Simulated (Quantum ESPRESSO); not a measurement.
Input and output of a relaxation of the atoms for AlFe₃ (I4mm, 4 atoms in the cell) (Quantum ESPRESSO).

Method of the run: LDA (PZ), PSlibrary PAW (LDA) pseudopotentials (plane waves; Quantum ESPRESSO 7.5).

Input as run:

```fortran
&CONTROL
 calculation = 'relax'
 prefix = 'alfe3'
 outdir = './out'
 pseudo_dir = './'
 verbosity = 'high'
 forc_conv_thr = 3.9e-05
/
&SYSTEM
 ibrav = 7
 A = 4.06261696
 C = 5.74540800
 nat = 4
 ntyp = 2
 ecutwfc = 55
 ecutrho = 330
 occupations = 'smearing'
 smearing = 'fermi-dirac'
 degauss = 0.0073499
 nspin = 2
 starting_magnetization(2) = 0.500
/
&ELECTRONS
 conv_thr = 1.0e-11
 mixing_beta = 0.2
/
&IONS
/
ATOMIC_SPECIES
Al    26.9815  Al.pz-n-kjpaw_psl.1.0.0.UPF
Fe    55.8450  Fe.pz-n-kjpaw_psl.1.0.0.UPF
ATOMIC_POSITIONS {crystal}
Al    0.05221600   -0.02610800   -0.02610800
Fe    1.00000000   -0.50000000    0.50000000
Fe    0.50000000   -0.25000000    0.25000000
Fe    1.50000000   -0.75000000    0.75000000
K_POINTS {automatic}
5 5 5  0 0 0
```

Output, abridged:

```
     Self-consistent Calculation

     iteration #  1     ecut=    55.00 Ry     beta= 0.20

---- Real-time Memory Report at c_bands before calling an iterative solver
           151 MiB given to the printing process from OS
            72 MiB allocation reported by mallinfo(arena+hblkhd)
------------------

     Threshold (ethr) on eigenvalues was too large:
     Diagonalizing with lowered threshold

---- Real-time Memory Report at c_bands before calling an iterative solver
           192 MiB given to the printing process from OS
            81 MiB allocation reported by mallinfo(arena+hblkhd)
------------------

   [... lines left out ...]
     absolute magnetization    =     5.75 Bohr mag/cell

     iteration # 29     ecut=    55.00 Ry     beta= 0.20

---- Real-time Memory Report at c_bands before calling an iterative solver
           206 MiB given to the printing process from OS
            95 MiB allocation reported by mallinfo(arena+hblkhd)
------------------

     Magnetic moment per site  (integrated on atomic sphere of radius R)
     atom   1 (R=0.244)  charge=  1.1575  magn= -0.0505
     atom   2 (R=0.244)  charge=  6.3060  magn=  2.2419
     atom   3 (R=0.244)  charge=  6.3707  magn=  1.6178
     atom   4 (R=0.244)  charge=  6.3707  magn=  1.6178
     End of self-consistent calculation

     the Fermi energy is    11.7041 ev

!    total energy              =    -449.44617938 Ry
     estimated scf accuracy    <          8.9E-12 Ry
     smearing contrib. (-TS)   =      -0.01071653 Ry
     internal energy E=F+TS    =    -449.43546285 Ry

      -> PAW hartree energy AE =     134.26592365 Ry
      -> PAW hartree energy PS =    -134.06960101 Ry
      -> PAW xc energy AE      =    -356.51972322 Ry
      -> PAW xc energy PS      =      92.76960835 Ry
      -> total E_H with PAW    =      31.77638736 Ry
      -> total E_XC with PAW   =    -357.32631201 Ry

     total magnetization       =     5.36 Bohr mag/cell
     absolute magnetization    =     5.75 Bohr mag/cell

     convergence has been achieved in  29 iterations

     Forces acting on atoms (cartesian axes, Ry/au):

   [... lines left out ...]
     Total force =     0.062180     Total SCF correction =     0.000000
     total magnetization       =     5.36 Bohr mag/cell
     absolute magnetization    =     5.75 Bohr mag/cell
     total magnetization       =     5.36 Bohr mag/cell
     absolute magnetization    =     5.75 Bohr mag/cell
     total magnetization       =     5.36 Bohr mag/cell
     absolute magnetization    =     5.75 Bohr mag/cell
     total magnetization       =     5.36 Bohr mag/cell
     absolute magnetization    =     5.75 Bohr mag/cell
     Magnetic moment per site  (integrated on atomic sphere of radius R)
   [... lines left out ...]

     File ./out/alfe3.bfgs deleted, as requested
Begin final coordinates

ATOMIC_POSITIONS (crystal)
Al               0.0130543301       -0.0065271651       -0.0065271651
Fe               1.0130541711       -0.5065270855        0.4934729145
Fe               0.5130537494       -0.2565268747        0.2434731253
Fe               1.5130537494       -0.7565268747        0.7434731253
End final coordinates

   JOB DONE.
```

The run converged.  The full log also holds: “SCF correction compared to forces is large: reduce conv_thr to get better values”.

Summary of the result:
* **Free energy E − TS**: -6115.1281 eV
* **Fermi level (on the code's own zero)**: 11.71 eV
* **Size of the cell's spin moment**: 5.36 μB
* **Site moments (μB, in the program's spheres or projections)**: Al -0.05, Fe 2.24, Fe 1.62, Fe 1.62
* **Relaxation steps**: 9

The starting cell comes from a database of computed structures (which also holds hypothetical and non-ambient phases and stackings), without a prior relaxation at this level. Its lattice was rescaled by up to half a per cent. For this run, on top of that: one atom moved by 0.15 angstrom. The magnetic order is the one reached from the typed start; others were not searched systematically. The relaxation keeps the symmetry of its start, so its end need not be a minimum.

Cost on one core of a shared machine: roughly 20 min.
